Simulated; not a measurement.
A 243-atom cell of Si on the O site in alpha quartz, charge +2, off equilibrium (a step of a relaxation). Level of theory: PBE, PAW (plane waves to 420 eV). Γ-point k-points, no spin polarisation. The relaxation began from the geometry relaxed at the charge before, with small random moves.

```
243
Lattice="15.063 0.000 0.000 -7.532 13.045 0.000 0.000 0.000 16.529" Properties=species:S:1:pos:R:3 pbc="T T T"
Si    -1.338     0.899     0.812
Si     2.402    -0.019     3.749
Si     1.281     2.208    -0.105
Si    -2.538     3.715     2.980
O      0.136     1.365     0.793
O      1.371     1.102     4.386
O      0.463     3.532     4.726
O      3.331     0.640     2.581
O      2.580     2.485     0.811
Si    -1.169     2.021     7.426
Si     2.336     0.039     9.176
Si     1.221     2.245     5.526
O     -1.066     3.275     8.452
O      0.226     1.728     6.658
O      1.349     1.101     9.914
O      0.789     3.666    10.326
O      3.160     0.780     7.989
O      2.627     2.680     6.172
Si    -1.177     2.083    12.882
Si     2.481     0.033    14.579
Si     1.296     2.286    11.028
O     -1.107     3.281    13.983
O      0.261     1.826    12.205
O      1.574     1.267    15.149
O      0.681     3.631    15.914
O      3.490     0.647    13.458
O      2.767     2.531    11.689
Si    -3.615     6.588     1.850
Si    -0.237     4.548     3.781
Si    -1.170     6.709    -0.079
O     -3.482     7.630     3.068
O     -2.249     6.250     1.050
O     -1.008     5.799     4.530
O     -1.675     8.242     4.963
O      0.630     5.012     2.480
O      0.247     6.952     0.688
Si    -3.685     6.516     7.485
Si    -0.130     4.386     9.193
Si    -1.161     6.901     5.697
O     -3.570     7.654     8.620
O     -2.251     6.295     6.740
O     -1.101     5.484     9.881
O     -1.605     8.069    10.368
O      0.815     5.088     8.066
O      0.280     7.111     6.385
Si    -3.680     6.457    12.842
Si    -0.127     4.366    14.700
Si    -1.165     6.644    11.031
O     -3.587     7.623    13.987
O     -2.221     6.193    12.175
O     -1.071     5.520    15.356
O     -1.676     8.086    15.792
O      0.896     4.998    13.605
O      0.298     6.812    11.712
Si    -6.209    10.757     1.901
Si    -2.591     8.840     3.749
Si    -3.737    11.023    -0.021
O     -6.032    11.841     3.091
O     -4.848    10.516     1.067
O     -3.597     9.937     4.377
O     -4.185    12.448     4.940
O     -1.669     9.449     2.568
O     -2.326    11.287     0.744
Si    -6.175    10.742     7.389
Si    -2.552     8.764     9.250
Si    -3.674    11.041     5.588
O     -6.111    11.902     8.537
O     -4.711    10.512     6.718
O     -3.486     9.925     9.895
O     -4.166    12.453    10.271
O     -1.631     9.388     8.065
O     -2.206    11.276     6.253
Si    -6.172    10.790    12.834
Si    -2.632     8.770    14.644
Si    -3.658    11.097    11.000
O     -6.071    11.994    13.942
O     -4.736    10.583    12.109
O     -3.581     9.862    15.369
O     -4.218    12.409    15.805
O     -1.702     9.444    13.492
O     -2.229    11.386    11.727
Si     3.736     2.051     1.874
Si     7.428     0.015     3.729
Si     6.239     2.297     0.020
O      3.844     3.220     3.002
O      5.151     1.825     1.125
O      6.452     1.086     4.455
O      5.819     3.649     4.763
O      8.400     0.781     2.662
O      7.668     2.580     0.777
Si     3.688     2.155     7.321
Si     7.571     0.009     9.163
Si     6.242     2.287     5.534
O      3.859     3.306     8.456
O      5.110     1.839     6.602
O      6.598     1.147     9.802
O      5.868     3.659    10.217
O      8.510     0.681     7.992
O      7.636     2.596     6.312
Si     3.894     2.070    12.766
Si     7.388     0.051    14.696
Si     6.390     2.308    10.930
O      4.017     3.232    13.907
O      5.310     1.808    12.039
O      6.431     1.129    15.436
O      5.793     3.681    15.858
O      8.288     0.770    13.559
O      7.805     2.620    11.677
Si     1.249     6.385     1.825
Si     4.814     4.331     3.682
Si     3.727     6.568     0.012
O      1.375     7.455     3.042
O      2.684     6.042     1.165
O      3.874     5.433     4.411
O      3.335     8.002     4.775
O      5.764     5.009     2.533
O      5.171     6.861     0.701
Si     1.357     6.500     7.463
Si     4.872     4.375     9.143
Si     3.814     6.638     5.514
O      1.514     7.591     8.646
O      2.759     6.218     6.679
O      3.974     5.501     9.913
O      3.447     8.059    10.408
O      5.795     5.038     7.982
O      5.287     6.910     6.155
Si     1.355     6.378    12.871
Si     4.880     4.363    14.685
Si     3.887     6.647    11.073
O      1.382     7.555    14.001
O      2.814     6.165    12.210
O      3.852     5.420    15.381
O      3.213     7.963    15.900
O      5.893     5.125    13.671
O      5.330     6.895    11.762
Si    -1.213    10.817     1.818
Si     2.350     8.620     3.657
Si     1.274    10.987    -0.048
O     -1.037    11.993     2.936
O      0.184    10.509     1.063
O      1.445     9.803     4.312
O      0.860    12.336     4.819
O      3.235     9.202     2.409
O      2.701    11.237     0.699
Si    -1.124    10.763     7.360
Si     2.490     8.726     9.274
Si     1.345    10.928     5.484
O     -0.904    11.921     8.487
O      0.284    10.435     6.608
O      1.581     9.878     9.977
O      0.985    12.423    10.332
O      3.383     9.366     8.075
O      2.798    11.185     6.183
Si    -1.192    10.849    12.843
Si     2.346     8.655    14.707
Si     1.400    11.051    11.090
O     -1.079    11.956    14.038
O      0.267    10.597    12.156
O      1.428     9.844    15.338
O      0.850    12.412    15.812
O      3.364     9.270    13.588
O      2.801    11.314    11.919
Si     8.793     2.079     1.812
Si    12.495    -0.269     3.544
Si    11.196     2.146    -0.187
O      9.086     3.331     2.859
O     10.208     1.782     1.043
O     11.627     0.952     4.299
O     11.305     3.489     4.372
O     13.303     0.334     2.284
O     12.729     2.121     0.413
Si     8.826     2.108     7.285
Si    12.409    -0.036     9.243
Si    11.501     2.045     5.448
O      9.105     3.235     8.412
O     10.139     1.947     6.289
O     11.441     1.079     9.917
O     10.913     3.635    10.331
O     13.399     0.674     8.152
O     12.826     2.419     6.263
Si     8.813     2.135    12.842
Si    12.393     0.004    14.683
Si    11.349     2.246    11.041
O      8.941     3.308    13.966
O     10.276     1.820    12.200
O     11.199     0.957    15.218
O     10.873     3.608    15.755
O     13.440     0.718    13.701
O     12.796     2.453    11.753
Si     6.247     6.371     1.812
Si    10.018     4.327     3.671
Si     8.792     6.636     0.051
O      6.443     7.545     2.935
O      7.687     6.087     1.098
O      9.270     5.338     4.608
O      8.477     7.843     4.657
O     11.254     5.061     2.651
O     10.168     6.849     0.928
Si     6.319     6.420     7.316
Si     9.971     4.350     9.208
Si     8.917     6.625     5.600
O      6.476     7.570     8.436
O      7.773     6.127     6.616
O      8.979     5.416     9.936
O      8.348     7.962    10.317
O     10.915     5.099     8.106
O     10.291     7.008     6.359
Si     6.389     6.479    12.911
Si     9.928     4.392    14.653
Si     8.869     6.606    11.040
O      6.513     7.691    14.015
O      7.837     6.177    12.239
O      9.062     5.518    15.430
O      8.345     8.054    15.910
O     10.902     5.079    13.549
O     10.320     6.911    11.696
Si     3.724    10.613     1.794
Si     7.441     8.594     3.646
Si     6.340    10.960     0.098
O      3.901    11.679     3.019
O      5.177    10.421     1.047
O      6.535     9.654     4.463
O      5.984    12.204     4.686
O      8.344     9.340     2.508
O      7.693    11.345     0.893
Si     3.858    10.747     7.347
Si     7.439     8.662     9.156
Si     6.417    10.870     5.529
O      3.949    11.931     8.453
O      5.312    10.508     6.649
O      6.490     9.805     9.823
O      5.779    12.295    10.399
O      8.419     9.328     8.043
O      7.839    11.197     6.227
Si     3.909    10.635    12.903
Si     7.492     8.773    14.712
Si     6.338    10.902    11.017
O      4.264    11.668    14.155
O      5.279    10.330    12.111
O      6.594    10.004    15.358
O      5.832    12.631    16.160
O      8.503     9.413    13.613
O      7.755    11.191    11.740
```

Q: Which atoms (counted from 1) feel the largest forces, and how much energy is released by the end of this relaxation?

A: 
| atom | Fx | Fy | Fz | size (eV/Å) |
|---|---|---|---|---|
| Si29 | -3.91 | 1.02 | -1.47 | 4.30 |
| O7 | 2.33 | -2.20 | 2.32 | 3.96 |
| Si4 | 1.84 | -1.52 | -1.64 | 2.90 |
| Si1 | -2.62 | 0.12 | 1.19 | 2.88 |
| O5 | 2.41 | 0.82 | -0.45 | 2.58 |
| Si12 | -0.64 | 1.26 | -1.84 | 2.32 |
Relaxation lowers the energy by 1.52 eV.
